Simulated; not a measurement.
# 1T (CdI2-type) PtTe2

Method: BLYP (plane waves, PAW).

Numerical settings: plane-wave cutoff 520 eV, 18×18×12 k mesh (along the axes of the cell as run), Fermi–Dirac smearing 0.05 eV, scalar-relativistic PAW data made under PBE.

Cell (relaxed at this level):

PtTe2 has the trigonal space group P-3m1 (No. 164), Pearson symbol hP3. Conventional cell: a = b = 4.100 Å, c = 11.133 Å, α = β = 90.00°, γ = 120.00°. Te on 2d sees 3 Pt at 2.760 Å (trigonal pyramidal). Pt on 1a sees 6 Te at 2.760 Å (octahedral). (Neighbours: up to the widest gap in distance over summed covalent radii, below 1.35, at either atom; cation-cation and far metal-metal contacts left out.)

```
Item                               Value
------------------------------  --------
equilibrium lattice constant a   4.100 Å
c where the relaxation stopped  11.133 Å
```

Measured, for comparison: lattice constant a 4.026 Å, lattice parameter c 5.221 Å (temperature not stated, not corrected to a static lattice; as tabulated in Pelayo et al. (2023), arXiv:2312.15371). Computed (rounded) less measured: lattice constant a +1.8 % (c is left out, as the layers have drifted apart).

Note: the cell comes from a level without a dispersion term, which matters for the spacing of layers, chains or molecules; BLYP leaves the layers practically unbound here. The energy is almost flat in their spacing, so c is only where the relaxation stopped, not an equilibrium value, and a is in effect that of a separate layer.

Spin–orbit coupling is not included.

The computed numbers hold no vibrational or temperature effects.

The program is a quantum-chemistry and plane-wave code.
